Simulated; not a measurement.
Start of a relaxation of (ZnSe)9/(CuI)7 zinc blende (110) superlattice on ZnSe:

```xyz
32
Lattice="4.0540 0.0000 0.0000 0.0000 5.7322 0.0000 0.0000 0.0000 33.8605" Properties=species:S:1:pos:R:3 pbc="T T T"
Zn     0.0000     0.0000     0.0000
Se     2.0270     1.4330     0.0000
Zn     2.0270     2.8661     2.0270
Se     0.0000     4.2991     2.0270
Zn     0.0000     0.0000     4.0540
Se     2.0270     1.4330     4.0540
Zn     2.0270     2.8661     6.0809
Se     0.0000     4.2991     6.0809
Zn     0.0000     0.0000     8.1079
Se     2.0270     1.4330     8.1079
Zn     2.0270     2.8661    10.1349
Se     0.0000     4.2991    10.1349
Zn     0.0000     0.0000    12.1619
Se     2.0270     1.4330    12.1619
Zn     2.0270     2.8661    14.1889
Se     0.0000     4.2991    14.1889
Zn     0.0000     0.0000    16.2159
Se     2.0270     1.4330    16.2159
Cu     2.0270     2.8661    18.3449
I      0.0000     4.2991    18.3449
Cu     0.0000     0.0000    20.5760
I      2.0270     1.4330    20.5760
Cu     2.0270     2.8661    22.8071
I      0.0000     4.2991    22.8071
Cu     0.0000     0.0000    25.0382
I      2.0270     1.4330    25.0382
Cu     2.0270     2.8661    27.2693
I      0.0000     4.2991    27.2693
Cu     0.0000     0.0000    29.5004
I      2.0270     1.4330    29.5004
Cu     2.0270     2.8661    31.7315
I      0.0000     4.2991    31.7315
```

These are PBE (plane waves to 420 eV, PAW) values and carry that method's errors. Spin–orbit coupling is left out. Its k-point mesh 6×4×1, Fermi–Dirac width 0.01 eV.

Held fixed: cell quantities a, b, angles; free forces relaxed under 0.02 eV/Å.

Question: What does it relax into, and how much energy is released?

Answer: The energy falls by 0.676 eV, and the end has space group Pmm2, which the start had and the run cannot lower.

```xyz
32
Lattice="4.0540 0.0000 0.0000 0.0000 5.7322 0.0000 0.0000 0.0000 34.1428" Properties=species:S:1:pos:R:3 pbc="T T T"
Zn     0.0000     0.1005     0.2131
Se     2.0270     1.4515     0.0253
Zn     2.0270     2.8378     2.0677
Se     0.0000     4.2697     2.1060
Zn     0.0000    -0.0183     4.1322
Se     2.0270     1.4146     4.1138
Zn     2.0270     2.8423     6.1443
Se     0.0000     4.2761     6.1510
Zn     0.0000    -0.0209     8.1755
Se     2.0270     1.4124     8.1755
Zn     2.0270     2.8423    10.2068
Se     0.0000     4.2761    10.2001
Zn     0.0000    -0.0183    12.2189
Se     2.0270     1.4146    12.2373
Zn     2.0270     2.8378    14.2834
Se     0.0000     4.2697    14.2450
Zn     0.0000     0.1005    16.1380
Se     2.0270     1.4515    16.3258
Cu     2.0270     2.7111    18.3281
I      0.0000     4.3573    18.4910
Cu     0.0000    -0.0469    20.7300
I      2.0270     1.5467    20.7001
Cu     2.0270     2.8071    22.9727
I      0.0000     4.4028    22.9861
Cu     0.0000    -0.0513    25.2470
I      2.0270     1.5414    25.2470
Cu     2.0270     2.8071    27.5212
I      0.0000     4.4028    27.5078
Cu     0.0000    -0.0469    29.7639
I      2.0270     1.5467    29.7939
Cu     2.0270     2.7111    32.1658
I      0.0000     4.3573    32.0029
```
